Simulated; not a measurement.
# Effect of Te → Pb on MoTe2

Take MoTe2 in the 2H-MoS2 type structure (space group P6_3/mmc, No. 194; a = 3.542 Å, c = 14.182 Å; layered, stacked along the Cartesian z axis) as the base.

One thing is altered: Pb takes the place of Te on all its sites; the structure is relaxed again.

Level of theory: plane-wave PAW DFT at the r2SCAN+rVV10 level (unnamed code 500 eV), spin-orbit coupling left out. k-mesh 17×17×3 (Γ-centred); smearing 0.05 eV (Fermi–Dirac), for the changed cell.

The volume per atom decreases by 1.08 Å³ (25.68 Å³ → 24.60 Å³) and the density rises by 3.91 g/cm³ (7.57 g/cm³ → 11.48 g/cm³). The lattice parameter a drops by 0.377 Å to 3.165 Å and the c/a ratio grows by 1.3737, from 4.004 to 5.377. The space group remains P6_3/mmc (No. 194) and the shortest interatomic distance increases by 0.2947 Å to 3.015 Å. The band gap becomes zero (base: 0.87 eV).

With Te present, leaving out spin-orbit coupling can change the band edges. Stability against distortions was not tested. As relaxed here, MoPb2 is a hypothetical phase, not in the database extracts checked. The final runs are not spin-polarised. MoPb2 changed shape or symmetry markedly on relaxing and may have left the parent's structure type. MoPb2 is a metal with 0.72 states/eV per atom at the Fermi level; magnetic order was not tried.
